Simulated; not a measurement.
The program is run on PtSb₂ (Pa-3, 12 atoms in the cell), and the run fails. The aim is a self-consistent single point with DFT, PBE, plane waves, PAW files.

Cell that was meant: a = 6.3247 Å, b = 6.3247 Å, c = 6.3247 Å, α = 90.00°, β = 90.00°, γ = 90.00°.

Part of the input:

Input:
```yaml
  pseudopotentials: { paw: { folder: ./paw }, kind: paw }
scf:
  occupations: { method: fermi_dirac, width: 0.0015 Ry }
  max_iter: 3
output:
  forces: true
  eigenvalues: true
```

Output, abridged:

```
SCF iter   1: F=—  HF=-101984.537807 eV  |F-HF|=—  |Δ(HF+E_count)|=         —  Δρ=8.95e-2  dr2=2.61e1  ethr=3.10e-3  ⟨swp⟩=9.2  Hψ=4779  notcnv=0
all-band conjugate gradients solve this SCF's bands
preconditioner: auto → Resta (q_TF=auto, 2.606 Å⁻¹)
SCF iter   2: F=—  HF=-101980.501405 eV  |F-HF|=—  |Δ(HF+E_count)|=    4.04e0  Δρ=3.98e-2  dr2=4.93e0  ethr=3.10e-3  ⟨swp⟩=7.0  Hψ=3100  notcnv=0
SCF iter   3: F=—  HF=-101979.659631 eV  |F-HF|=—  |Δ(HF+E_count)|=   8.42e-1  Δρ=6.49e-3  dr2=8.17e-2  ethr=2.57e-3  ⟨swp⟩=7.0  Hψ=3200  notcnv=0
Error: did not converge after 3 iterations: dr2 = 8.17e-2 (threshold 1.00e-7), under the density mixer `msr1`, which `scf.mixing.algorithm: auto` chose by the deck's other keys (type `scf.mixing.algorithm: msr1` to keep it); raise `scf.max_iter`, which need not help a stalled SCF, or adjust the mixing (`scf.mixing`) or, under a smearing, its width (`scf.occupations.width`, in either direction: another width is another result); this SCF holds its density and magnetisation to the symmetry operations that it keeps, and cannot end on a state that breaks one of them: if the state sought breaks one, re-run with `crystal.symmetry.detect: false`, without `crystal.symmetry.time_reversal: [...]
```

**Question.** What is wrong, and how is it fixed?

**Answer.** The fault is an iteration limit that is too low. The loop is cut before its threshold is met, so whatever is printed at the end is not self-consistent. To fix it, raise the limit, or leave it to the default. The run ended unconverged after 3 iterations.

An input that runs soundly differs in these lines (not the only fix; some lines may just follow from the change or write a value another way):
```diff
-  max_iter: 3
```

With that input, the run converged in 8 iterations: free energy E − TS (on the zero of these files) -101979.6549 eV; pressure 14.72 GPa; largest force (vector length) 0.097 eV/Å (DFT, PBE, plane waves, PAW files).

On the sound input: the starting cell has typed, rounded lattice constants, without a prior relaxation at this level. Its lattice was rescaled by a random factor within 2.5 % of one. Spin polarisation is off. With a pressure of about 15 GPa the cell is away from its equilibrium volume at this level. The program's pressure includes its estimate of the finite-basis (Pulay) stress.
